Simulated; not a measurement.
Base system: EuO in the rock salt structure (space group Fm-3m, No. 225; a = 5.0469 Å; ferromagnetic).

Method: DFT with r2SCAN, PAW potentials and a 500 eV plane-wave cutoff, no spin-orbit coupling.

One change was made to it. Results:

The largest site moment falls by 0.065 μB, from 6.65 μB to 6.58 μB; the volume per atom decreases by 1.23 Å³, from 16.07 Å³ to 14.84 Å³.

**Question.** Which of these changes matches the shifts?
A) pressure 3 GPa
B) pressure −1 GPa
C) pressure 10 GPa
D) pressure 1.5 GPa

**Answer.** C, pressure 10 GPa. For comparison, the volume per atom in the other runs: pressure −1 GPa gives 16.23 Å³; pressure 1.5 GPa gives 15.85 Å³; pressure 3 GPa gives 15.64 Å³.

The magnetic state is the one reached from the starting moments; the real material's order can differ, and small cells can't hold many antiferromagnetic ones. The state of the 4f shell was not checked for lower solutions. Load acts through the strain it causes; cell and atoms are relaxed under it. Stability against distortions was not tested. No other phases were tried under pressure. No Hubbard U is applied, and correlation can decide whether such a compound is a metal.
